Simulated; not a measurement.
Start of a relaxation of InSe on Bi2Se3 (layers strained to one cell):

```
CELL_PARAMETERS angstrom
      4.12556     0.00000     0.00000
     -2.06278     3.57284     0.00000
      0.00000     0.00000    33.88000
ATOMIC_POSITIONS crystal
  Se 0.33333 0.66667 0.26564
  Bi 0.66667 0.33333 0.31582
  Se 0.00000 0.00000 0.37485
  Bi 0.33333 0.66667 0.43388
  Se 0.66667 0.33333 0.48406
  Se 0.33333 0.66667 0.57556
  In 0.66667 0.33333 0.61334
  In 0.66667 0.33333 0.69658
  Se 0.33333 0.66667 0.73436
```

Method: PBE+D3(BJ) (plane waves to 420 eV, PAW). No spin–orbit coupling. Its k-point mesh 9×9×1, Fermi–Dirac width 0.01 eV. A dipole correction is on.

Held fixed: the whole cell; free forces relaxed under 0.012 eV/Å.

Problem. What does it relax into, and how much energy is released?

Solution. The energy falls by 0.146 eV, and the end has space group P3m1, which the start had and the run cannot lower; the largest move of an atom within the cell is 0.387 Å (Se1).

```
CELL_PARAMETERS angstrom
      4.12556     0.00000     0.00000
     -2.06278     3.57284     0.00000
      0.00000     0.00000    33.88000
ATOMIC_POSITIONS crystal
  Se 0.33333 0.66667 0.27707
  Bi 0.66667 0.33333 0.32369
  Se 0.00000 0.00000 0.38083
  Bi 0.33333 0.66667 0.43786
  Se 0.66667 0.33333 0.48439
  Se 0.33333 0.66667 0.56963
  In 0.66667 0.33333 0.60622
  In 0.66667 0.33333 0.68891
  Se 0.33333 0.66667 0.72550
```
